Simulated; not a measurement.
Given:

End structure of a constructed model of the (110) surface of bcc Nb, p(2x2) layer of Bi, one a cell, on the site that continues the host's stacking (bottom of the slab: a bare face, its two planes held):

```
CELL_PARAMETERS angstrom
      5.73464     0.00000     0.00000
     -1.91155     5.40667     0.00000
      0.00000     0.00000    30.50000
ATOMIC_POSITIONS crystal
  Nb 0.25000 0.25000 0.26244
  Nb 0.25000 0.75000 0.26244
  Nb 0.75000 0.25000 0.26244
  Nb 0.75000 0.75000 0.26244
  Nb 0.50000 0.50000 0.33920
  Nb 0.50000 0.00000 0.33920
  Nb 0.00000 0.50000 0.33920
  Nb 0.00000 0.00000 0.33920
  Nb 0.75000 0.75000 0.41564
  Nb 0.75000 0.25000 0.41596
  Nb 0.25000 0.75000 0.41596
  Nb 0.25000 0.25000 0.41587
  Nb 0.99918 0.99918 0.49255
  Nb 0.00018 0.49982 0.49277
  Nb 0.49982 0.00018 0.49277
  Nb 0.50082 0.50082 0.49255
  Nb 0.25000 0.25000 0.56872
  Nb 0.25000 0.75000 0.56945
  Nb 0.75000 0.25000 0.56945
  Nb 0.75000 0.75000 0.57008
  Nb 0.48579 0.48579 0.64381
  Nb 0.50747 0.99253 0.64532
  Nb 0.99253 0.50747 0.64532
  Nb 0.01421 0.01421 0.64381
  Bi 0.75000 0.75000 0.71969
```

Set-up: 25 atoms, 14.5 Å thick at the start; mesh 7x7x1; 0.1 eV smearing; dipole correction on; 8 atoms held, the rest relaxed; symmetry of the start imposed; no spin, no spin-orbit, no U. It is one candidate, not shown to be the stable structure of the face.

### Question
What is the computed work function of the top face (PBE)?

### Answer
4.57 eV
